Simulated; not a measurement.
The starting structures come from a database of crystals and need not be the phases stable at ambient conditions.

 Where the default PAW files enter, the runs use the earlier of the program's two default sets.

Given:

```
CELL_PARAMETERS angstrom
      6.52097     0.00000     0.00000
      0.00000     6.52097     0.00000
      3.26048    -3.26048     4.61102
ATOMIC_POSITIONS crystal
  Cd 0.75000 0.75000 0.50000
  Cd 0.00000 0.00000 0.00000
  In 0.87500 0.37500 0.75000
  In 0.37500 0.37500 0.25000
  In 0.37500 0.37500 0.75000
  In 0.37500 0.87500 0.25000
  O  0.13825 0.58525 0.72350
  O  0.16475 0.61175 0.22350
  O  0.13825 0.13825 0.72350
  O  0.61175 0.61175 0.22350
  O  0.58525 0.13825 0.27650
  O  0.61175 0.16475 0.77650
  O  0.13825 0.13825 0.27650
  O  0.61175 0.61175 0.77650
```

Space group of this cell: Fd-3m, spinel. The cell is taken as given; by r2SCAN its mean pressure is -0.9 GPa.

The numbers are results of r2SCAN (plane waves, PAW), not measurements.

The current runs along the normal of the first two printed vectors; no spin-orbit coupling. Scaled by the factor s: all lengths (ions clamped). The meshes follow the cell: 8×8×8 and 6×6 across at s = 0.98, 8×8×8 and 6×6 across at s = 1.00, 6×6×6 and 6×6 across at s = 1.02.

```json
[
 {"s": "0.98", "mean pressure (GPa)": "9.6", "band gap (eV)": "1.80"},
 {"s": "1.00", "mean pressure (GPa)": "-0.9", "band gap (eV)": "1.54"},
 {"s": "1.02", "mean pressure (GPa)": "-8.7", "band gap (eV)": "?"}
]
```

**Question.** Take the slope of the band gap against ln s from the two given rows, extrapolate to s = 1.02, and say what the run there gives.

**Answer.** Slope = (1.80 − 1.54) / ln 0.98 = -12.9 eV. The line gives 1.54 + (-12.9) × ln 1.02 = 1.28 eV. The run gives 1.28 eV as well: the gap follows the line within rounding.
